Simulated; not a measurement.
System: antifluorite Li₂Te. Method: r²SCAN-D4 (PAW).

Run with plane-wave cutoff 560 eV, 10×10×10 k mesh, Fermi–Dirac smearing 0.01 eV, scalar-relativistic PAW data made under PBE.

Pressure at four volumes; x = ln(V/22.744 Å³). One pressure is withheld.

```tsv
V (Å³/atom)	x	P (GPa)
21.379	-0.0619	?
21.834	-0.0408	1.214
22.744	0.0000	0.003
24.108	0.0582	-1.421
```

Q: Pass a parabola P(x) through the three rows shown, estimate the bulk modulus and its pressure derivative near zero pressure, and predict the withheld pressure.

A: Slopes between the rows: (0.003 − (1.214))/(0.0000 − (-0.0408)) = -29.68 and (-1.421 − (0.003))/(0.0582 − (0.0000)) = -24.47 GPa. Their difference over the span 0.0990 is c = 5.21/0.0990 = 52.6 GPa, so P(x) = 1.214 + (-29.68)(x − (-0.0408)) + 52.6 (x − (-0.0408))(x − (0.0000)). At the middle row B = −dP/dx = −[-29.68 + 52.6 × 0.0408] = 27.5 GPa, and B′ = dB/dP = 2c/B = 3.8. At x = -0.0619 the parabola gives 1.909 GPa; the run gives 1.915 GPa. The Birch–Murnaghan fit to the energies at all volumes has B0 = 27.4 GPa and B′ = 3.9.

Spin–orbit coupling is not included.
